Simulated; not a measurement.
Data:

End structure of the (115) surface of silicon, 2 pairs of surface atoms bonded, H on 5 of 6 dangling bonds, none on a one-bond Si at depth 0.8 Å (bottom of the slab: built like the top, H on every dangling bond, free):

```xyz
59
Lattice="7.7357 0.0000 0.0000 1.9339 10.0490 0.0000 0.0000 0.0000 31.5000" Properties=species:S:1:pos:R:3 pbc="T T T"
Si     0.7182     0.0384     9.7126
Si     3.1355     0.0172     9.7000
Si     3.8039     2.1894    10.3629
Si     7.8075     2.2197    10.3770
Si     2.6476     6.3706    10.7677
Si     5.0699     6.3518    10.7452
Si     5.6888     8.5430    11.4007
Si     2.0404     8.5624    11.4133
Si     1.9484     2.6889    11.7237
Si     5.7965     2.5360    11.6082
Si     5.7576     4.7960    12.4032
Si     1.9804     4.8945    12.4992
Si     3.8739     8.9717    12.8394
Si     7.7270     8.8977    12.6160
Si     5.8010     1.0829    13.4804
Si     1.9347     1.1630    13.5382
Si     3.9029     5.1936    13.8220
Si     7.7072     5.2271    13.7282
Si     7.7287     7.4558    14.5248
Si     3.8739     7.4325    14.6080
Si     3.8679     1.4887    14.8289
Si     7.7357     1.4887    14.8289
Si     7.7357     3.7219    15.6184
Si     3.8679     3.7219    15.6184
Si     5.8018     7.8159    15.8816
Si     1.9339     7.8159    15.8816
Si     0.0000     0.0000    16.6711
Si     3.8679     0.0000    16.6711
Si     5.8085     4.0825    16.9772
Si     1.9277     4.1056    16.8933
Si     1.8984     6.3448    17.6781
Si     5.8292     6.3124    17.7726
Si     5.8033     0.4084    18.0187
Si     1.9339     0.3268    17.9594
Si     1.9274     2.5648    18.6632
Si     5.8080     2.6395    18.8881
Si     7.7797     6.7427    19.0966
Si     3.8196     6.6418    19.0024
Si     3.8500     8.8469    19.7795
Si     7.7381     9.0000    19.8967
Si     7.8477     2.9972    20.0984
Si     3.7583     2.9755    20.0920
Si     3.1506     5.1699    20.7363
Si     8.4654     5.1913    20.7576
Si     2.0008     9.3859    21.0954
Si     5.7274     9.3152    21.1275
Si     3.1510     1.4473    21.7924
Si     0.7372     1.4741    21.8071
H      2.1165     9.7052     8.3616
H      5.5868     9.6796     8.3435
H      3.7971     3.1284     9.1857
H      7.8126     3.1497     9.1936
H      2.1098     5.9877     9.4173
H      5.5591     6.0090     9.3655
H      3.6882     5.5557    22.0857
H      7.9699     5.5329    22.1351
H      5.7272     8.3827    22.3082
H      3.6862     1.8293    23.1433
H      0.2118     1.8705    23.1576
```

Set-up: 59 atoms, 15.2 Å thick at the start with caps and adatoms; mesh 4x3x1; 0.025 eV smearing; dipole correction on; 8 atoms held, the rest relaxed; no symmetry held; spin-polarised, ending with about 1.0 μB a cell; orders that need a larger cell were not tried, no spin-orbit, no U. In PBE it is, or lies within 0.01 eV a 1x1 cell of, the lowest of the 3 structures of its composition computed so far; subsurface sites and larger cells were not tried.

**Question.** What highest filled level below the top vacuum level does PBE give?

**Answer.** 4.84 eV

**Question.** Estimate the gap of the slab on its k-mesh that PBE returns for this input.

**Answer.** 0.67 eV
